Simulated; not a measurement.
Ag on the 1x1 (100) surface of rock-salt MgO (cut with top plane Mg + O), one in a 2x2 cell, energies for each (36.2 Å²). Energies are against an atom of fcc Ag, without zero-point or thermal terms; each row is named by its start.

Host crystal: rock-salt MgO, with a band gap (PBE, scalar-relativistic without spin-orbit coupling).

These are PBE (plane waves to 420 eV, PAW) values and carry that method's errors.

Model: 33-atom slab, 6.4 Å thick at the start under the adsorbate (thin: gaps and levels are the slab's own), 3x3x1 mesh, Fermi-Dirac 0.01 eV, dipole correction, 16 atoms held, the rest relaxed; each run with such symmetry as its start has; spin-polarised, no spin-orbit, no U, no dispersion correction.

A negative adsorption energy means that the adsorbate is more stable on the surface than in its reference. Starts that drift may end in the same place. Heights count from the host atoms within 0.3 Å of the top one. Contacts are counted by distance against the atoms' sizes and don't show bonding: a large Mg can count where a nearer O does not. Moments of ungapped slabs depend on the mesh; a lone Ag atom has one unpaired electron, and the small moments here are those of this periodic array on this mesh.

| starting site | E_ads (eV) | height (Å) | nearest host atom (Å) | contacts by atomic size | change of the vacuum step (eV) | lateral drift (Å) | moment (μB) |
|---|---|---|---|---|---|---|---|
| top O | 2.20 | 2.47 | O 2.44 | 4 Mg + O | 1.02 | 0.0 | 0.1 |
| top Mg | ? | 2.86 | Mg 2.89 | Mg | 0.33 | 0.0 | 0.1 |
| hollow Mg-Mg-O-O | ? | 2.54 | O 2.93 | 2 Mg | 0.71 | 0.0 | 0.1 |
| bridge Mg-O (span 2.1 Å) | 2.20 | 2.47 | O 2.43 | 4 Mg + O | 1.02 | 1.1 | 0.1 |

Q: Complete the blanks.

A: 
- top Mg, E_ads (eV): 2.40
- hollow Mg-Mg-O-O, E_ads (eV): 2.28
